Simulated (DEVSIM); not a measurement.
System: Pd/ZrO2/p-GaAs capacitor, at 300 K.

| layer (left to right) | material | thickness (nm) | Na (cm⁻³) |
|---|---|---|---|
| 1 | ZrO2 | 2.80 | - |
| 2 | GaAs | 660 | 9.4e17 |

Metal gate on the left, work function 5.2 eV. Fixed charge at the semiconductor interface 9.3e10 cm⁻² (in units of +e); interface traps 1e12 cm⁻² eV⁻¹, uniform in energy, neutral level at 0.5 of the gap above the valence band.

The device is made up for the run: typed textbook-type constants, with dimensions and the other settings drawn at random. Values at 300 K.

```
parameter      ZrO2    GaAs
-------------  ----  ------
gap (eV)        5.7   1.424
affinity (eV)   2.6    4.07
permittivity     25    12.9
Nc (cm⁻³)         -  4.7e17
Nv (cm⁻³)         -    9e18
```

DEVSIM, 1D Poisson equation in equilibrium, Boltzmann statistics, complete ionisation; no quantum confinement or tunnelling. Metal contacts follow the ideal Schottky-Mott rule: no Fermi-level pinning, no interface dipoles.

**Question.** Tabulate band edges, carrier densities and field at 0.6 V on the gate.

**Answer.** Energies count from the Fermi level of the right contact; mesh points crowd at the junctions.

```csv
x (μm),Ec (eV),Ev (eV),n (cm⁻³),p (cm⁻³),field (V/cm)
0.000,2.000,-3.700,< 1e2,< 1e2,230000
0.0007075,2.016,-3.684,< 1e2,< 1e2,230000
0.001493,2.034,-3.666,< 1e2,< 1e2,230000
0.002249,2.052,-3.648,< 1e2,< 1e2,230000
0.003268,0.615,-0.809,2.2e7,230000,440000
0.004534,0.670,-0.754,2700000,1900000,420000
0.006960,0.768,-0.656,60000,8.5e7,390000
0.01321,0.985,-0.439,< 1e2,3.8e11,310000
0.02220,1.206,-0.218,< 1e2,2.0e15,190000
0.03940,1.357,-0.067,< 1e2,6.8e17,18000
0.06870,1.366,-0.058,< 1e2,9.4e17,28
0.1525,1.366,-0.058,< 1e2,9.4e17,≈ 0
0.2696,1.366,-0.058,< 1e2,9.4e17,≈ 0
0.4356,1.366,-0.058,< 1e2,9.4e17,≈ 0
0.5589,1.366,-0.058,< 1e2,9.4e17,≈ 0
0.6048,1.366,-0.058,< 1e2,9.4e17,≈ 0
0.6318,1.366,-0.058,< 1e2,9.4e17,≈ 0
0.6458,1.366,-0.058,< 1e2,9.4e17,≈ 0
0.6559,1.366,-0.058,< 1e2,9.4e17,≈ 0
0.6594,1.366,-0.058,< 1e2,9.4e17,≈ 0
0.6615,1.366,-0.058,< 1e2,9.4e17,≈ 0
0.6628,1.366,-0.058,< 1e2,9.4e17,≈ 0
```
